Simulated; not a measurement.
Consider ZnS in the wurtzite structure (space group P6_3mc, No. 186; a = 3.806 Å, c = 6.245 Å).

Calculations: DFT with r2SCAN, PAW potentials and a 500 eV plane-wave cutoff, no spin-orbit coupling.

Before the change:

| Quantity | Result |
|---|---|
| Electron mass | 0.18 mₑ along c, 0.21 mₑ across (at Γ) |
| c/a ratio | 1.641 |
| Valence-band top at Γ | 0.00, 0.00, -0.08 eV |
| Width of the top valence band | 2.19 eV |
| Band gap | 2.78 eV |
| Gap character | direct at Γ |

Perturbation: cell and atoms relaxed at a pressure of 75 GPa.

Task: Predict the new electron mass.

Result: The electron mass changes from 0.18 mₑ along c, 0.21 mₑ across (at Γ) to 0.26 mₑ along c, 0.41 mₑ across (at K).

Task: Predict the new c/a ratio.

Result: The c/a ratio grows by 0.147, from 1.641 to 1.788.

Task: How does this affect the valence-band top at Γ?

Result: The valence-band top at Γ (three highest levels, from the VBM) goes from 0.00, 0.00, -0.08 eV to 0.00, 0.00, -1.08 eV.

Task: Estimate the effect on the width of the top valence band.

Result: The width of the top valence band increases by 2.078 eV to 4.26 eV.

Task: Predict the new band gap.

Result: The band gap shrinks by 0.93 eV (2.78 eV → 1.85 eV) and becomes indirect, Γ → K (base: direct at Γ).

Load acts through the strain it causes; cell and atoms are relaxed under it. Masses are band curvatures over ±0.01 Å⁻¹ around the edge. No phonon test of stability was made. Tetrahedral semiconductors of this kind turn to denser phases somewhere between about 1 and 50 GPa; those were not computed, so wurtzite ZnS at 75 GPa is a hypothetical phase, past the real transition.
